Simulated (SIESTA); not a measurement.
Effort and miss along a sweep of MeshCutoff: Li2O2 (P6_3/mmc, 8 atoms in the cell)

Cell: a = 3.4099 Å, b = 3.4099 Å, c = 8.0751 Å, α = 90.00°, β = 90.00°, γ = 120.00°.

Method: LDA PW92, numerical atomic orbitals DZP, PseudoDojo LDA standard norm-conserving potentials (rewritten from UPF to PSML) (SIESTA).

Base settings: XC.functional = LDA; XC.authors = PW92; potentials = PseudoDojo LDA standard; PAO.BasisSize = DZP; PAO.EnergyShift = 0.01 Ry; MeshCutoff = 300 Ry; kgrid.MonkhorstPack = 8 8 3; OccupationFunction = FD; ElectronicTemperature = 10 K; PAO.Polarization.NonPerturbative = true.

Misses are taken against the tightest run, 600 Ry (610 Ry used), which need not be fully converged itself.

Core times come from one kind of shared machine and are given to one figure; runs under 30 s give none.

The starting cell comes from a database of computed structures (which also holds hypothetical and non-ambient phases and stackings), without a prior relaxation at this level. Its lattice was rescaled by a random factor within 2.5 % of one. Values carry the incompleteness of an atom-centred basis. In the base run, with a pressure of about -10 GPa the cell is away from its equilibrium volume at this level.

```tsv
MeshCutoff	largest difference in the force on any atom (eV/Å)	core time / reference (rough)
120 Ry (124 Ry used)	0.037	–
150 Ry (153 Ry used)	0.001	–
210 Ry (220 Ry used)	0.001	0.4
240 Ry (271 Ry used)	0.010	0.3
270 Ry (271 Ry used)	0.010	0.4
300 Ry (325 Ry used)	0.001	0.3
345 Ry (391 Ry used)	0.000	0.5
390 Ry (391 Ry used)	0.000	0.5
450 Ry (494 Ry used)	0.002	0.6
525 Ry (610 Ry used)	0.000	0.9
600 Ry (610 Ry used)	0.000	1
```

Coarsest setting among those run that, with all tighter ones, holds the force on any atom within 0.02 eV/Å of the reference: 150 Ry (153 Ry used), off by 0.0013 eV/Å; it ran in under 30 s, against roughly 100 s for the reference.

Coarsest setting among those run that, with all tighter ones, holds the force on any atom within 0.005 eV/Å of the reference: 300 Ry (325 Ry used), off by 0.0010 eV/Å; it needs about 0.3 of the reference's time. The coarser 150 Ry (153 Ry used) also lies inside, but a setting between leaves the range again, so that is luck.
